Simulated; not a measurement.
**Zinc-blende AlN under load (space group I-4m2 once strained; the stable phase of AlN is wurtzite): band-edge transport data**

Consider the following.

```
CELL_PARAMETERS angstrom
      0.00000     2.21255     2.12498
      2.21255     0.00000     2.12498
      2.21255     2.21255     0.00000
ATOMIC_POSITIONS crystal
  Al 0.00000 0.00000 0.00000
  N  0.25000 0.25000 0.25000
```

These are r2SCAN with spin-orbit coupling, rigid bands (plane waves, PAW) values and carry that method's errors. Condition of this run: uniaxial stress along [001] of 4.5 GPa (compression positive) (the target of the relaxation). How the cell was made: cell and atoms relaxed with PBEsol, then loaded as said.

```json
{
  "band_gap": "3.73 eV",
  "electron conductivity mass (300 K, dilute)": "0.35 (x), 0.35 (y), 0.48 (z) mₑ",
  "hole conductivity mass (300 K, dilute)": "1.53 (x), 1.53 (y), 1.06 (z) mₑ",
  "effective density of states N_c (300 K)": "6.2e18 cm⁻³",
  "effective density of states N_v (300 K)": "6.5e19 cm⁻³",
  "density_of_states_mass_electrons": "0.39 mₑ",
  "density_of_states_mass_holes": "1.88 mₑ",
  "Seebeck coefficient, n-type 1e19 cm⁻³, 300 K": "-186 μV/K",
  "best n-type power factor at 300 K for τ = 10 fs (best axis; densities from 1e16 to 1e21 cm⁻³ tried, whether or not they can be reached)": "6.1 μW/(cm·K²) at 3e20 cm⁻³",
  "Seebeck coefficient, p-type 1e19 cm⁻³, 300 K": "464 μV/K"
}
```

Rigid bands; masses and Seebeck coefficients take one relaxation time τ for all states and one kind of carrier; polarons and phonon drag are left out. Geometry: cell and atoms relaxed with PBEsol.
